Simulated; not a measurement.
**By hand: formation energy of the neutral 6 B_Si in Si (diamond, Fd-3m)**

We look at the formation energy of the neutral 6 B_Si in Si (diamond, Fd-3m). Reaction: 6 B (R-3m) + 58 Si (diamond) → cell A.

A: a supercell of 64 sites of Si (diamond, Fd-3m) with B on a Si site (4 Si at 2.14–2.18 Å); B on a Si site (4 Si at 2.11–2.16 Å); B on a Si site (4 Si at 2.10–2.14 Å); B on a Si site (1 B at 1.85 Å and 3 Si at 2.15–2.17 Å) and more; the closest two of these centres are 1.9 Å apart, the farthest 7.6 Å; spin state with PBE: run without spin.

Method: PAW, neutral cells at 0 K with nuclei at rest, on structures from PBE. The program runs with its PAW set soft_1. Other levels take these structures. Cell A is held at the lattice of pure Si relaxed with PBE and only its atoms are relaxed, so its formation energy includes the strain from the smaller B atoms. B and Si have their own lattices relaxed with PBE, so at other levels they can be strained too, which adds to the spread. Larger cells are relaxed from a start prepared with the learned potential CHGNet till forces fall under 0.03 eV/Å, which some starts already meet. A dispersion term (D3(BJ), or D4 for r2SCAN) was computed beside these levels and is taken off wherever the name lacks it. Space groups of crystals are read within 0.01 Å. The cell is small for its defects, so this is an ordered compound on the host's lattice rather than an isolated defect.

Total energies of the cells in eV, at zero smearing width. They compare only within one column; the weights balance every element.

```csv
cell,atoms,weight,PBE,r2SCAN+D4
A: Si:6 B_Si,64,+1,-37804.73236,-38002.92347
B (R-3m),12,−1/2,-1870.99274,-1879.72404
Si (diamond),64,−29/32,-40691.79888,-40907.52368
```

PBE: (-37804.73236) − 1/2 × (-1870.99274) − 29/32 × (-40691.79888) = 7.707 eV.

r2SCAN+D4: (-38002.92347) − 1/2 × (-1879.72404) − 29/32 × (-40907.52368) = 9.382 eV.
